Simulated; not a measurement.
Step 2 of the relaxation of Mo vacancy + W on the Mo site in bcc Mo, charge 0: positions (Å) and forces (eV/Å). Computed with PBE, PAW (plane waves to 420 eV). 4×4×4 shifted k-points, no spin polarisation. The relaxation began from host sites. No random moves were made, so the site's symmetry is held.

```
53
Lattice="9.4825 0.0000 0.0000 0.0000 9.4825 0.0000 0.0000 0.0000 9.4825" Properties=species:S:1:pos:R:3:forces:R:3 pbc="T T T"
W      1.5378     1.5378     1.5378    0.4082    0.4082    0.4082
Mo    -0.0062    -0.0062     3.1032    0.0486    0.0486    0.4655
Mo     1.5649     1.5649     4.7400    0.1768    0.1768    0.0095
Mo    -0.0001    -0.0001     6.3873   -0.0010   -0.0010   -0.4750
Mo     1.5400     1.5400     7.9485    0.3455    0.3455   -0.3971
Mo    -0.0062     3.1032    -0.0062    0.0486    0.4655    0.0486
Mo     1.5649     4.7400     1.5649    0.1768    0.0095    0.1768
Mo    -0.0013     3.1416     3.1416    0.0288    0.2210    0.2210
Mo     1.5480     4.7452     4.7452    0.3200   -0.0423   -0.0423
Mo     0.0006     3.1376     6.3467    0.0019    0.2573   -0.2753
Mo     1.5667     4.7463     7.9133    0.1596   -0.0600   -0.1377
Mo    -0.0001     6.3873    -0.0001   -0.0010   -0.4750   -0.0010
Mo     1.5400     7.9485     1.5400    0.3455   -0.3971    0.3455
Mo     0.0006     6.3467     3.1376    0.0019   -0.2753    0.2573
Mo     1.5667     7.9133     4.7463    0.1596   -0.1377   -0.0600
Mo    -0.0025     6.3446     6.3446    0.0400   -0.2542   -0.2542
Mo     1.5427     7.9323     7.9323    0.3414   -0.2858   -0.2858
Mo     3.1032    -0.0062    -0.0062    0.4655    0.0486    0.0486
Mo     4.7400     1.5649     1.5649    0.0095    0.1768    0.1768
Mo     3.1416    -0.0013     3.1416    0.2210    0.0288    0.2210
Mo     4.7452     1.5480     4.7452   -0.0423    0.3200   -0.0423
Mo     3.1376     0.0006     6.3467    0.2573    0.0019   -0.2753
Mo     4.7463     1.5667     7.9133   -0.0600    0.1596   -0.1377
Mo     3.1416     3.1416    -0.0013    0.2210    0.2210    0.0288
Mo     4.7452     4.7452     1.5480   -0.0423   -0.0423    0.3200
Mo     3.1411     3.1411     3.1411    0.2289    0.2289    0.2289
Mo     4.7397     4.7397     4.7397   -0.0040   -0.0040   -0.0040
Mo     3.1361     3.1361     6.3478    0.2650    0.2650   -0.2612
Mo     4.7417     4.7417     7.9342   -0.0155   -0.0155   -0.3295
Mo     3.1376     6.3467     0.0006    0.2573   -0.2753    0.0019
Mo     4.7463     7.9133     1.5667   -0.0600   -0.1377    0.1596
Mo     3.1361     6.3478     3.1361    0.2650   -0.2612    0.2650
Mo     4.7417     7.9342     4.7417   -0.0155   -0.3295   -0.0155
Mo     3.1416     6.3450     6.3450    0.2140   -0.2602   -0.2602
Mo     4.7440     7.9134     7.9134   -0.0214   -0.1470   -0.1470
Mo     6.3873    -0.0001    -0.0001   -0.4750   -0.0010   -0.0010
Mo     7.9485     1.5400     1.5400   -0.3971    0.3455    0.3455
Mo     6.3467     0.0006     3.1376   -0.2753    0.0019    0.2573
Mo     7.9133     1.5667     4.7463   -0.1377    0.1596   -0.0600
Mo     6.3446    -0.0025     6.3446   -0.2542    0.0400   -0.2542
Mo     7.9323     1.5427     7.9323   -0.2858    0.3414   -0.2858
Mo     6.3467     3.1376     0.0006   -0.2753    0.2573    0.0019
Mo     7.9133     4.7463     1.5667   -0.1377   -0.0600    0.1596
Mo     6.3478     3.1361     3.1361   -0.2612    0.2650    0.2650
Mo     7.9342     4.7417     4.7417   -0.3295   -0.0155   -0.0155
Mo     6.3450     3.1416     6.3450   -0.2602    0.2140   -0.2602
Mo     7.9134     4.7440     7.9134   -0.1470   -0.0214   -0.1470
Mo     6.3446     6.3446    -0.0025   -0.2542   -0.2542    0.0400
Mo     7.9323     7.9323     1.5427   -0.2858   -0.2858    0.3414
Mo     6.3450     6.3450     3.1416   -0.2602   -0.2602    0.2140
Mo     7.9134     7.9134     4.7440   -0.1470   -0.1470   -0.0214
Mo     6.3452     6.3452     6.3452   -0.2587   -0.2587   -0.2587
Mo     7.9386     7.9386     7.9386   -0.3026   -0.3026   -0.3026
```

The cell's energy here lies 0.33 eV above the relaxed end, reached after 4 steps. This step overshot: the unrelaxed start lies only 0.05 eV above the end.
